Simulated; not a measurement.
Start from BN in the zinc blende structure (space group F-43m, No. 216; a = 3.6241 Å).

All numbers come from PBE, no SOC, earlier PAW set.

Before the change:

| Item | Value |
|---|---|
| Smallest direct gap | 8.79 eV |
| Width of the top valence band | 6.45 eV |
| Electron mass | 0.30, 0.30, 0.91 mₑ (at X) |
| Band gap | 4.46 eV |

The change: an isotropic linear strain of −1.87 %, atoms relaxed at fixed cell.

What does the calculation give for the smallest direct gap after the change?

The smallest direct gap rises by 0.27 eV to 9.06 eV.

How does this affect the width of the top valence band?

The width of the top valence band grows by 0.41 eV, from 6.45 eV to 6.86 eV.

Predict the new electron mass.

The electron mass (principal values) goes from 0.30, 0.30, 0.91 mₑ (at X) to 0.30, 0.30, 0.89 mₑ (at X).

How does this affect the band gap?

The band gap increases by 0.06 eV, from 4.46 eV to 4.52 eV.

Masses are band curvatures over ±0.01 Å⁻¹ around the edge. Semilocal Kohn–Sham gaps tend to fall short of experiment. Stability against distortions was not tested.
